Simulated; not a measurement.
A relaxation of cell and atoms of PdF3 (R-3c, 8 atoms in the cell) with the program.

Method: PBEsol, default PAW files made with PBE (plane waves).

The change in words: atoms on their sites; basis.ecutwfc: 420 eV → 210 eV; relax: default → cell and atoms. Reference geometry:
```
CELL_PARAMETERS angstrom
      2.51880     1.45423     4.72954
     -2.51880     1.45423     4.72954
      0.00000    -2.90846     4.72954
ATOMIC_POSITIONS crystal
  Pd 0.50352 0.50352 0.50352
  Pd 0.00000 0.00000 0.00000
  F  0.09757 0.75000 0.40243
  F  0.90243 0.25000 0.59757
  F  0.40243 0.09757 0.75000
  F  0.59757 0.90243 0.25000
  F  0.75000 0.40243 0.09757
  F  0.25000 0.59757 0.90243
```
Moments meant for the start (each program seeds them in its own way; μB, in the order of the atoms Pd Pd F F F F F F): 1.0 1.0 0.0 0.0 0.0 0.0 0.0 0.0.

Reference input (self-consistent single point, DFT, PBEsol, plane waves, default PAW files made with PBE): basis.ecutwfc = 420 eV; kpoints.mp_grid.grid = 3 3 3; hamiltonian.xc = pbesol; hamiltonian.pseudopotentials = {kind: paw} (the program's default PAW files); magnetization.spin_polarized = true; scf.occupations.method = gaussian; scf.occupations.width = 0.1 eV. This run's input differs from it in these lines:

Input:
```diff
@@ -6,3 +6,3 @@
   atoms:
-    - { symbol: Pd, position: [0.50352400, 0.50352400, 0.50352400], spin: 1.0 }
+    - { symbol: Pd, position: [0.50000000, 0.50000000, 0.50000000], spin: 1.0 }
     - { symbol: Pd, position: [0.00000000, 0.00000000, 0.00000000], spin: 1.0 }
@@ -15,3 +15,3 @@
 basis:
-  ecutwfc: 420.0
+  ecutwfc: 210.0
 kpoints:
@@ -29,2 +29,4 @@
     width: 0.1
+relax:
+  cell: {}
 output:
```

Log, with long lists cut:

```
   [... SCF lines of the steps left out ...]
relax step   1: F+E_penalty+E_count = -18544.01305897 eV  Δ(F+E_penalty+E_count) = +0.000e0 eV  max|allowed force component| = 4.923e-1 eV/Å  Δτ_max = 0.0000 Å  P = -14.069 GPa  Ω = 103.943 Å³  (14 SCF iters, dr2 threshold 1.00e-7 eV, accepted)
relax step   2: F+E_penalty+E_count = -18568.13352577 eV  Δ(F+E_penalty+E_count) = -2.412e1 eV  max|allowed force component| = 5.363e-2 eV/Å  Δτ_max = 0.0670 Å  P = +130.032 GPa  Ω = 92.711 Å³  energy of the carried Pulay correction = +2.846e1 eV  [...]
   [... lines left out ...]
relax step 120: F+E_penalty+E_count = -18545.21886917 eV  Δ(F+E_penalty+E_count) = -1.393e-2 eV  max|allowed force component| = 3.327e-4 eV/Å  Δτ_max = 0.0005 Å  P = -0.002 GPa  Ω = 96.164 Å³  energy of the carried Pulay correction = +5.637e-2 eV  [...]
relax step 121: F+E_penalty+E_count = -18545.21886917 eV  Δ(F+E_penalty+E_count) = -3.638e-12 eV  max|allowed force component| = 3.325e-4 eV/Å  Δτ_max = 0.0000 Å  P = -0.244 GPa  Ω = 96.164 Å³  stress off target by 5.92e-1 GPa  SCF on the basis [...]
basis re-selected at this cell: Δ(F+E_penalty+E_count) = -3.638e-12 eV, ΔP = -0.241 GPa vs the last step
   [... lines left out ...]
Absolute magnetization: 0.0001 μB (∫|ρ↑−ρ↓|, with the PAW one-centre terms)
Free energy (F): -18545.218869 eV
Fermi energy:    6.851218 eV
Error: variable-cell relaxation did not converge after 121 `relax_step` rows, as none of its last 35 fresh-basis SCF(s) at a relaxed cell met both thresholds with a finite energy. The last misses `relax.cell.stress_tol`: largest allowed force component 3.33e-4 eV/Å (`relax.f_tol` 1.00e-2 eV/Å), stress off the target on the free part of the cell 5.92e-1 GPa (`relax.cell.stress_tol` 5.00e-2 GPa), F+E_penalty+E_count -18545.21886917 eV. The closest is row 95, whose structure comes with this error. Larger ratio of force or stress to its threshold at each such SCF whose figures are numbers: 160.170, 191.888, 203.374, 144.772, 68.501, 105.198, 56.512, 55.089, 11.301, 28.848, 17.061, [...]
  cell:  # Å, volume = 96.2049 Å³
   [... lines left out ...]
    - [-2.442649084742387, 1.4102642706384125, 4.654619458032557]
    - [2.456030462245393e-32, -2.8205280491970166, 4.6546196071236885]
  atoms:
    - { symbol: Pd, position: [0.49999999999999994, 0.49999999999999994, 0.49999999999999994] }
    - { symbol: Pd, position: [2.228871173235514e-19, 1.541170064894103e-19, -3.7700410695730295e-19] }
    - { symbol: F, position: [0.08520505735041933, 0.75, 0.4147949426495801] }
    - { symbol: F, position: [0.91479494264958, 0.24999999999999933, 0.5852050573504194] }
    - { symbol: F, position: [0.41479494264958033, 0.08520505735041983, 0.75] }
    - { symbol: F, position: [0.5852050573504198, 0.9147949426495802, 0.2500000000000001] }
    - { symbol: F, position: [0.7500000000000001, 0.4147949426495804, 0.08520505735041983] }
    - { symbol: F, position: [0.25000000000000044, 0.5852050573504202, 0.9147949426495807] }
```

The relaxation ended unconverged.  The full log also holds: “iter 9 did not close the SCF: its close was put off for a magnetic moment that had not settled (scf_convergence_deferred on its scf_iter line)”. The full log also holds: “iter 6 did not close the SCF: its close was put off for a magnetic moment that had not settled (scf_convergence_deferred on its scf_iter line)”.

The starting cell comes from a database of computed structures (which also holds hypothetical and non-ambient phases and stackings), without a prior relaxation at this level. Its lattice was rescaled by up to half a per cent. The program warned that a starting moment was not kept. The cutoff lies below the one recommended for these files.

Cost on one core of a shared machine: roughly 2 min.
